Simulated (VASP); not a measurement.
**PdIn: stress against strain**

PdIn (CsCl type, Pm-3m, 18.073 Å³/atom and stress up to 0.07 GPa in the relaxed cell, cube axes along x, y and z) under a strain ε along a cube axis (axis z), the other axes held. PBE in VASP (plane waves, PAW), 480 eV, 14×14×14 Γ-centred mesh, Methfessel-Paxton smearing 0.10 eV; ions are relaxed, or left where forces stay under 0.02 eV/Å, within the symmetry of each cell. Against the start cell, which lies near the measured one, the relaxed cell differs by 5.3 % in volume; the values below rest on it. Stress is positive for a compressed cell.

Here s stands for strain and y for stress zz.

| strain (%) | stress zz (GPa) |
|---|---|
| -3.00 | ? |
| -1.50 | 1.82 |
| -1.00 | 1.12 |
| -0.50 | 0.49 |
| 0.00 | -0.07 |
| 0.50 | -0.59 |
| 1.00 | -1.12 |
| 1.50 | -1.67 |

The 7 complete rows are fitted with a straight line, y against s. Means: s 0, y -0.003. About the means, the sum of products is -8.0150 and the sum of squares of s is 7.0000; the slope is their ratio. Least squares gives y = -0.003 - 1.1450·s. Residuals (row less fit): 0.105, -0.022, -0.080, -0.067, -0.014, 0.028, 0.050; standard error 0.072 (degrees of freedom: 5). The slope gives the elastic constant C11 = about 110 GPa.

Task: Predict the withheld y at s = -3.00 from the fit, and compare with the calculation.

Result: y = -0.003 - 1.1450 × (-3.0) = 3.432 GPa. The calculation gives 4.42 GPa, 0.988 GPa above the prediction (16.2 % of the range of y in the table). The row lies outside the fitted rows, so this is an extrapolation. From the scatter of the fitted rows alone, a prediction at this place has a standard error of 0.112 GPa, so the miss is 8.8 times that.

A polynomial of degree 2 through the 12 other runs of the series gives 4.08 there. In a metal these values are sensitive to mesh and smearing; energies are taken to zero smearing, stresses follow the free energy. The runs aren't spin-polarised. For PdIn: the electron count is odd and the run is not spin-polarised, which forces a metal. Rows are the converged runs of the series near zero and its far end, less any whose ions stayed unrelaxed beside relaxed ones; series whose fitted rows scatter by over a few per cent of the range, as at a crossing or softening among them, aren't shown in this form. Most that stay on the fit to the last digits aren't either.
